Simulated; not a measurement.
A 65-atom cell of F interstitial in rock-salt LiF, charge +1, off equilibrium (a step of a relaxation). Level of theory: PBE, PAW (plane waves to 420 eV). 2×2×2 shifted k-points, no spin polarisation. The relaxation began from the geometry relaxed at the charge before, with small random moves. Other starts of this defect can end lower.

```
65
Lattice="8.136 0.000 0.000 0.000 8.136 0.000 0.000 0.000 8.136" Properties=species:S:1:pos:R:3 pbc="T T T"
Li     0.034    -0.088    -0.009
Li     0.021     2.055     1.862
Li     2.085    -0.025     2.017
Li     2.076     1.984    -0.016
F      0.017    -0.141     1.912
F     -0.019     2.005    -0.007
F      2.071    -0.055    -0.067
F      2.167     2.061     1.866
Li    -0.028    -0.214     4.073
Li     0.066     2.006     6.228
Li     2.059    -0.073     6.076
Li     2.200     2.082     4.074
F     -0.018    -0.020     6.084
F     -0.523     2.518     4.567
F      2.164    -0.176     4.083
F      2.004     2.029     6.054
Li     0.000     4.098    -0.008
Li    -0.014     6.076     1.978
Li     2.060     4.012     1.957
Li     2.055     6.088    -0.023
F     -0.006     4.037     2.056
F      0.012     6.089    -0.024
F      2.052     4.064    -0.022
F      2.054     6.047     2.038
Li     0.072     4.202     4.013
Li     0.001     6.095     6.128
Li     2.022     4.078     6.116
Li     2.062     6.087     4.042
F      0.022     4.177     6.213
F      0.020     6.081     4.083
F      2.032     4.076     4.050
F      2.057     6.086     6.092
Li     4.082    -0.024    -0.022
Li     4.118     2.035     1.963
Li     6.109    -0.022     1.985
Li     6.063     2.028    -0.004
F      4.080    -0.031     2.028
F      4.085     2.021    -0.018
F      6.112    -0.021    -0.021
F      6.109     2.009     1.996
Li     4.093    -0.083     4.011
Li     4.072     2.023     6.128
Li     6.086     0.006     6.108
Li     5.971     1.962     4.028
F      4.082    -0.026     6.094
F      4.066     2.038     4.075
F      6.131     0.027     4.033
F      5.987     2.010     6.216
Li     4.084     4.066    -0.020
Li     4.082     6.082     2.006
Li     6.088     4.081     2.039
Li     6.106     6.085    -0.017
F      4.079     4.064     2.007
F      4.080     6.081    -0.021
F      6.107     4.062     0.005
F      6.104     6.085     2.005
Li     4.064     4.104     4.058
Li     4.080     6.089     6.090
Li     6.116     4.057     6.086
Li     6.061     6.101     4.058
F      4.050     4.061     6.091
F      4.076     6.083     4.051
F      5.985     4.181     4.032
F      6.101     6.117     6.095
F      0.565     1.499     3.543
```

### Question
Which atoms (counted from 1) feel the largest forces, and how much energy is released by the end of this relaxation?

### Answer

```csv
atom,Fx,Fy,Fz,size (eV/Å)
Li44,-0.49,-0.08,-0.19,0.53
Li12,0.41,0.17,0.23,0.50
Li10,0.07,-0.21,0.43,0.48
F15,-0.18,0.40,-0.16,0.47
F8,-0.18,-0.24,0.30,0.42
Li2,-0.25,0.09,-0.29,0.39
```
Relaxation lowers the energy by 0.31 eV.
